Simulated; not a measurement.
Rutile FeF2 was calculated with r²SCAN (unnamed code hard PAW).

Numerical settings: plane-wave cutoff 1060 eV, 8×8×12 k mesh (along the axes of the cell as run), Fermi–Dirac smearing 0.05 eV, magnetic order afm, spin-polarised with opposed moments.

Computed at the level's own relaxed cell.

Problem. Predict the equilibrium volume per atom, equilibrium lattice constant a, lattice parameter c and band gap.

Solution. 
- equilibrium volume per atom = 12.00 Å³/atom
- equilibrium lattice constant a = 4.655 Å
- lattice parameter c = 3.322 Å
- band gap = 1.33 eV (on the SCF k mesh)

Measured, for comparison: band gap 3.4 eV (temperature not stated, not corrected to a static lattice; as tabulated in Kim et al. (2020), doi:10.1038/s41597-020-00723-8). Computed (rounded) less measured: band gap -2.07 eV.

Note: the magnetic order was assumed, not searched for or taken from measurement; the relaxation could not lower the start's symmetry, so the cell can be a saddle point above a distorted one.

The computed numbers hold no vibrational or temperature effects.

Computing time: around 40 core-minutes (rough).
